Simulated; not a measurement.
CdSe: energy against strain

CdSe (zinc blende, F-43m, 29.739 Å³/atom at rest) under an equal strain ε in the (001) plane with the normal axis free, as in a coherent film. PBE in a plane-wave DFT program (PAW, default set), 420 eV, 9×9×9 Γ-centred mesh, Fermi-Dirac smearing 0.05 eV; ions are relaxed within the symmetry of each cell.

Here s stands for strain and y for E less E0.

```csv
strain (%),E less E0 (meV/atom)
-1.50,1.78
-1.00,0.78
-0.50,0.19
0.00,0.00
0.50,0.20
1.00,0.77
1.50,1.72
3.00,?
```

### Question
Using a parabola, estimate the missing y at s = 3.00 from the other rows, showing the fit.

### Answer
Least squares gives y = 0.000 - 0.0136·s + 0.7776·s². Residuals (row less fit): 0.010, -0.011, -0.011, 0.000, 0.012, 0.006, -0.009; standard error 0.013 (degrees of freedom: 4). Twice the quadratic coefficient over the volume, 2 × 0.7776 meV × 10⁴ × 0.1602 / 29.739 Å³, is twice the biaxial elastic modulus of this plane = 84 ± 0.6 GPa. At the withheld row, y = 0.000 - 0.0136 × 3.0 + 0.7776 × 3.0² = 6.958 meV/atom. The calculation gives 6.62 meV/atom, 0.338 meV/atom below the prediction (5.1 % of the range of y in the table). The row lies outside the fitted rows, so this is an extrapolation. From the scatter of the fitted rows alone, a prediction at this place has a standard error of 0.048 meV/atom, so the miss is 7.0 times that.

One order more, fitted to all 13 runs of the series, follows each within 0.01, so the miss is the next term of a smooth law. CdSe stands in this structure, whereas wurtzite is the usual form. Rows are the converged runs of the series near zero and its far end; series whose fitted rows scatter by over a few per cent of the range, as at a crossing or softening among them, aren't shown in this form. Most that stay on the fit to the last digits aren't either.
